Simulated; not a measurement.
A structure of (SrTiO3)5/(BaTiO3)3 cubic perovskite (001) superlattice on BaTiO3 (BaTiO3 held in this type, which need not be the stable form; untilted and non-polar, as the cell's symmetry holds it, where a distortion can lie lower) off equilibrium:

```
CELL_PARAMETERS angstrom
      4.01929     0.00000     0.00000
      0.00000     4.01929     0.00000
      0.00000     0.00000    31.30867
ATOMIC_POSITIONS crystal
  Sr 0.00000 0.00000 0.00000
  O  0.50000 0.50000 0.00000
  Ti 0.50000 0.50000 0.06149
  O  0.50000 0.00000 0.06149
  O  0.00000 0.50000 0.06149
  Sr 0.00000 0.00000 0.12297
  O  0.50000 0.50000 0.12297
  Ti 0.50000 0.50000 0.18446
  O  0.50000 0.00000 0.18446
  O  0.00000 0.50000 0.18446
  Sr 0.00000 0.00000 0.24595
  O  0.50000 0.50000 0.24595
  Ti 0.50000 0.50000 0.30744
  O  0.50000 0.00000 0.30744
  O  0.00000 0.50000 0.30744
  Sr 0.00000 0.00000 0.36892
  O  0.50000 0.50000 0.36892
  Ti 0.50000 0.50000 0.43041
  O  0.50000 0.00000 0.43041
  O  0.00000 0.50000 0.43041
  Sr 0.00000 0.00000 0.49190
  O  0.50000 0.50000 0.49190
  Ti 0.50000 0.50000 0.55338
  O  0.50000 0.00000 0.55338
  O  0.00000 0.50000 0.55338
  Ba 0.00000 0.00000 0.61757
  O  0.50000 0.50000 0.61757
  Ti 0.50000 0.50000 0.68176
  O  0.50000 0.00000 0.68176
  O  0.00000 0.50000 0.68176
  Ba 0.00000 0.00000 0.74595
  O  0.50000 0.50000 0.74595
  Ti 0.50000 0.50000 0.81014
  O  0.50000 0.00000 0.81014
  O  0.00000 0.50000 0.81014
  Ba 0.00000 0.00000 0.87432
  O  0.50000 0.50000 0.87432
  Ti 0.50000 0.50000 0.93851
  O  0.50000 0.00000 0.93851
  O  0.00000 0.50000 0.93851
```

Computed with PBE (plane waves to 420 eV, PAW). No spin–orbit coupling; the runs are not spin-polarised. Its k-point mesh 6×6×1, Fermi–Dirac width 0.01 eV.

Problem. What forces act on the atoms (eV/Å, in the order given), and what is the pressure?

Solution. 
```csv
atom,Fx,Fy,Fz
Sr1,0.000,0.000,-0.064
O2,0.000,0.000,-0.138
Ti3,0.000,0.000,0.012
O4,0.000,0.000,0.005
O5,0.000,0.000,0.005
Sr6,0.000,0.000,-0.004
O7,0.000,0.000,-0.009
Ti8,0.000,0.000,0.001
O9,0.000,0.000,0.000
O10,0.000,0.000,0.000
Sr11,0.000,0.000,0.000
O12,0.000,0.000,0.000
Ti13,0.000,0.000,-0.001
O14,0.000,0.000,0.000
O15,0.000,0.000,0.000
Sr16,0.000,0.000,0.004
O17,0.000,0.000,0.009
Ti18,0.000,0.000,-0.012
O19,0.000,0.000,-0.005
O20,0.000,0.000,-0.005
Sr21,0.000,0.000,0.064
O22,0.000,0.000,0.138
Ti23,0.000,0.000,0.474
O24,0.000,0.000,-0.241
O25,0.000,0.000,-0.241
Ba26,0.000,0.000,0.058
O27,0.000,0.000,0.116
Ti28,0.000,0.000,-0.015
O29,0.000,0.000,-0.005
O30,0.000,0.000,-0.005
Ba31,0.000,0.000,0.000
O32,0.000,0.000,0.000
Ti33,0.000,0.000,0.015
O34,0.000,0.000,0.005
O35,0.000,0.000,0.005
Ba36,0.000,0.000,-0.058
O37,0.000,0.000,-0.116
Ti38,0.000,0.000,-0.474
O39,0.000,0.000,0.241
O40,0.000,0.000,0.241
```

Pressure: -1.68 GPa.
